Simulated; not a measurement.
The reference is MgSe in the rock salt structure (space group Fm-3m, No. 225; a = 5.508 Å).

The other end (x = 1) is MgO in the rock salt structure (space group Fm-3m, No. 225): 9.62 Å³/atom, gap 4.46 eV.

All numbers come from PBE/PAW, scalar-relativistic without spin-orbit coupling.

O replaces a fraction x of Se; each row is one arrangement (x, atoms in the cell, starting space group or random), fully relaxed.

One change was made to it. Results:

| quantity | base | after |
|---|---|---|
| mixing energy | – | +0.256 eV/atom |
| gap character (band edges among the points of the run's k-mesh only, so the true extremum may lie between them; in this cell's own zone, which can be folded) | – | indirect, k = (0, 0.444, -1/2) in the run's primitive reciprocal basis → Γ |
| volume per atom | 20.89 Å³ | 16.68 Å³ |

Problem. Which of these changes matches the shifts?
A) x(O) = 0.75, 8 atoms, Cmmm
B) x(O) = 0.25, 8 atoms, Pm-3m
C) x(O) = 0.5, 8 atoms, P4/nmm

Solution. C, x(O) = 0.5, 8 atoms, P4/nmm. For comparison, the mixing energy in the other runs: x(O) = 0.25, 8 atoms, Pm-3m gives +0.331 eV/atom; x(O) = 0.75, 8 atoms, Cmmm gives +0.359 eV/atom.

Each cell is one ordered arrangement of few atoms, which overstates ordering effects compared with a random alloy. Whether these cells are dynamically stable was not tested. k-point labels follow each cell's own Brillouin zone.
